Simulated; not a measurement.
Au: energy against volume

Au (fcc, Fm-3m, 17.016 Å³/atom and stress up to 0.01 GPa in the relaxed cell, cube axes along x, y and z) under an equal strain ε along all three axes. PBEsol in a plane-wave DFT program (PAW, default set), 420 eV, 28×28×28 Γ-centred mesh, Fermi-Dirac smearing 0.10 eV.

Here V stands for volume and E for E less E0.

| volume (Å³/atom) | E less E0 (meV/atom) | pressure (GPa) |
|---|---|---|
| 16.0157 | 36.74 | 12.61 |
| 16.2621 | 20.16 | 9.03 |
| 16.5110 | 8.73 | 5.75 |
| 16.7624 | 2.12 | 2.75 |
| 17.0164 | 0.00 | 0.00 |
| 17.2729 | 2.07 | -2.51 |
| 17.5320 | 8.03 | -4.79 |
| 17.7937 | 17.61 | -6.86 |
| 18.0580 | 30.55 | -8.73 |
| 18.5943 | ? | ? |

Task: Fit E against V with the third-order Birch-Murnaghan form, a cubic in V^(-2/3), and predict the withheld value at V = 18.5943.

Result: With u = V^(-2/3) - 0.151, the rows have u = 0.006387, 0.004793, 0.003224, 0.001678, 0.000155, -0.001345, -0.002824, -0.004280, -0.005715. Least squares gives E = 0.028 - 298.3·u + 912763·u² + 5319128·u³. Residuals (row less fit): -0.004, 0.007, -0.002, -0.003, -0.004, 0.003, 0.000, 0.002, -0.002; standard error 0.005 (degrees of freedom: 5). Its minimum lies at u = 0.000163, so V0 = (0.151163)^(-3/2) = 17.01. There d²E/du² = 1831000 and d³E/du³ = 3.191e7, so B0 = (4/9) × 17.01^(-7/3) × 1831000 × 0.160218 = 175 GPa (the last factor turns the table's units into GPa), and B0' = 4 + (2/3) × 0.151163 × (3.191e7)/1831000 = 5.8. The departure of B0' from 4 rests on the cubic coefficient. At the withheld row, u = -0.008522, so E = 0.028 - 298.3 × (-0.008522) + 912763 × (-0.008522)² + 5319128 × (-0.008522)³ = 65.567 meV/atom. The calculation gives 65.50 meV/atom, 0.067 meV/atom below the prediction (0.1 % of the range of E, withheld row included). The row lies outside the fitted rows, so this is an extrapolation. The scatter of the fitted rows lies at the last printed digit.

In a metal these values are sensitive to mesh and smearing; energies are taken to zero smearing, stresses follow the free energy. Spin-orbit coupling is left out, which can shift these values for the heavy elements here. Other structures, which can take over under pressure, weren't tried. The same form fitted to the pressure column gives B0' = 5.8; series where the two differ by over 0.4 aren't shown. Rows are the converged runs of the series near zero and its far end, less any whose ions stayed unrelaxed beside relaxed ones; series whose fitted rows scatter by over a few per cent of the range, as at a crossing or softening among them, aren't shown in this form.
